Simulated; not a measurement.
System: S vacancy in Li2S (Fm-3m) (charge state +2). Calculation: PBE, PAW (plane waves to 420 eV).

Settings: 96 host sites, the relaxed PBE lattice, the Γ point alone, smearing 0.01 eV, spin-restricted, no image-charge correction. No zero-point or tunnelling terms. The charge state is imposed; whether it is stable for some Fermi level was not computed. Forms of the defect that were not tried may lie lower.

Barriers: single points on a 2×2×2 k-point mesh shifted by half a step at the bands' geometries.

The only route run: a nearby S atom hops onto the vacant site; the atom moves 3.99 Å along (0.00, -0.49, 0.49) of the unit cell; the moving atom starts with neighbours 2 Li at 2.35, 6 Li at 2.50 Å and ends with 2 Li at 2.35, 6 Li at 2.50 Å. Its barrier is 1.97 eV. The program found a first-order saddle point. The defect has 12 equivalent sites to jump to, 4.03 Å away. Attempt frequency: take 10 THz as a typical guess.

### Question
Estimate the defect's diffusion coefficient at 1000 K, how far it wanders in 10 years, and how much an error of 0.1 eV in the barrier would matter.

### Answer
kT = 0.0862 eV, so each jump happens at Γ = ν exp(−E/kT) = 1.0e13 × exp(−22.86) ≈ 1.2e+03 s⁻¹. For uncorrelated jumps in a cubic host D = z λ² Γ / 6 = 12 × (4.03e-8 cm)² × 1.2e+03 / 6 ≈ 3.9e-12 cm²/s. The root-mean-square distance is √(6Dt) ≈ 900 µm. An error of 0.1 eV changes D by a factor exp(0.1/kT) ≈ 3.2, and the distance by its square root. This is the isolated defect's own diffusivity; trapping, its concentration and zero-point motion are left out.
